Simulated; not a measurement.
**Effective masses and thermopower of Si under load (space group P6_3/mmc)**

```
Si
1.0
    3.86053     0.00000     0.00000
   -1.93027     3.34332     0.00000
    0.00000     0.00000     6.38516
Si
4
Direct
  0.33333   0.66667   0.06297
  0.66667   0.33333   0.93703
  0.66667   0.33333   0.56297
  0.33333   0.66667   0.43703
```

Method: r2SCAN with spin-orbit coupling, rigid bands (plane waves, PAW). Condition of this run: hydrostatic pressure -2 GPa (the target of the relaxation). Geometry: cell and atoms relaxed with r2SCAN, then loaded as said.

```json
{
 "band_gap": "0.64 eV",
 "electron conductivity mass (300 K, dilute)": "0.20 (x), 0.20 (y), 1.14 (z) mₑ",
 "hole conductivity mass (300 K, dilute)": "0.38 (x), 0.38 (y), 0.57 (z) mₑ",
 "effective density of states N_c (300 K)": "2.9e19 cm⁻³",
 "effective density of states N_v (300 K)": "8.2e18 cm⁻³",
 "density_of_states_mass_electrons": "1.10 mₑ",
 "density_of_states_mass_holes": "0.47 mₑ",
 "Seebeck coefficient, n-type 1e19 cm⁻³, 300 K": "-308 μV/K",
 "Seebeck coefficient, p-type 1e19 cm⁻³, 300 K": "241 μV/K",
 "best p-type power factor at 300 K for τ = 10 fs (best axis; densities from 1e16 to 1e21 cm⁻³ tried, whether or not they can be reached)": "5.8 μW/(cm·K²) at 3e19 cm⁻³"
}
```

Rigid bands; masses and Seebeck coefficients take one relaxation time τ for all states and one kind of carrier; polarons and phonon drag are left out.

Si under load (space group P6_3/mmc) is not the form stable at room temperature and pressure; it is a metastable, high-pressure, high- or low-temperature or hypothetical form.
